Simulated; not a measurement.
Levels about the gap of amorphous silicon carbide (Si₂₄C₄₀) (64 atoms in a cell of 672 Å³, 2.85 g/cm³; zone centre alone, so wide bands show as single levels with stretches between that a denser mesh fills), at the geometry that PBE relaxed, where it gives 0.0 GPa on a denser mesh. The participation number counts the atoms over which a state spreads; weights are charges in smoothed Voronoi cells. The levels come from a single point, so bond lengths are those of that geometry. Method of the levels: r2SCAN, scalar-relativistic without spin-orbit coupling. Sampling: the zone centre alone; Fermi-Dirac width 0.01 eV; collinear spin, started from moments on atoms (at the end a net moment of 0.0 μB, with unpaired spins of both signs, a broken-symmetry state; no other order was tried). The gap between filled and empty levels is a value of this cell at the zone centre; other k-points may narrow it.

It comes from a melt-quench run on a machine-learned potential (CHGNet), relaxed afterwards by DFT. The hot cell started wider than the set density and was brought back towards it in steps. It is the lowest in DFT energy of 2 quenches. It is a model cell: composition and starting density were chosen by hand, and all elements were melted together. No dispersion term was used. A short ab initio anneal came between quench and relaxation. Its density started from a set value of 3.04 and ended at 2.85 g/cm³. Cooling (nominally 860 K/ps over its main leg) ran many orders faster than in experiment, which tends to leave more defects and strain. One small periodic cell is one sample of the glass; other quenches scatter about these values. Volume and shape were free in the relaxation. On a 2×2×2 Γ-centred mesh force components of up to 0.21 eV/Å stay, since the relaxation ran on one k-point at (1/4, 1/4, 1/4).

```csv
"E - E(highest filled), eV",filling,spin,participation number,largest on,weight C,weight Si
-0.70,filled,dn,30.2,"C, 3 neighbours",0.69,0.31
-0.66,filled,up,32.7,"C, 3 neighbours",0.64,0.36
-0.65,filled,dn,25.3,"C, 4 neighbours",0.61,0.39
-0.38,filled,up,28.2,"C, 3 neighbours",0.72,0.28
-0.36,filled,dn,17.5,"C, 3 neighbours",0.74,0.26
-0.16,filled,up,16.3,"C, 3 neighbours",0.82,0.18
0.00,filled,dn,20.5,"C, 3 neighbours",0.73,0.27
0.56,empty,dn,17.5,"C, 3 neighbours",0.71,0.29
0.68,empty,up,13.5,"C, 3 neighbours",0.68,0.32
0.74,empty,dn,15.8,"C, 3 neighbours",0.71,0.29
0.79,empty,up,12.5,"C, 3 neighbours",0.66,0.34
1.31,empty,dn,25.2,"Si, 5 neighbours",0.51,0.49
1.35,empty,up,26.0,"Si, 5 neighbours",0.52,0.48
1.56,empty,dn,18.2,"Si, 4 neighbours",0.44,0.56
```

Most localised among these is the empty level at +0.79 eV, which still spreads over some 12 atoms. Its largest weight is on a C atom, which has 3 neighbours (C 1.37 Å, Si 1.84 Å, Si 1.85 Å).
